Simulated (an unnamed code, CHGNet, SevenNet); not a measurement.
Equilibrium lattice constant a of NbO2 (P4₂/mnm, No. 136; start mp-2533; high-temperature phase) at several levels of theory

No measured value is used here.

| level (code) | value (Å) |
|---|---|
| CHGNet 0.3.0 (CHGNet) | 5.010 |
| SevenNet-0 (SevenNet) | 5.020 |
| SevenNet-l3i5 (SevenNet) | 5.011 |
| LDA (unnamed code) | (withheld) |
| PBEsol (unnamed code) | 4.924 |

Problem. Complete the blanks.

Solution. 
- LDA (unnamed code), value (Å): 4.887

CHGNet 0.3.0, SevenNet-0, SevenNet-l3i5, LDA, PBEsol: the relaxation could not lower the start's symmetry, so the cell can be a saddle point above a distorted one. LDA, PBEsol: the run has no spin polarisation, so it can have missed a magnetic state. The unnamed code's density-functional and Hartree–Fock values are scalar-relativistic unless marked +SOC, with PAW data made under PBE.

Machine-learned potentials (CHGNet 0.3.0, SevenNet-0, SevenNet-l3i5) are trained on DFT data, which may include these solids.

A start named mp-… is a Materials Project structure, which can be a computed phase never made.
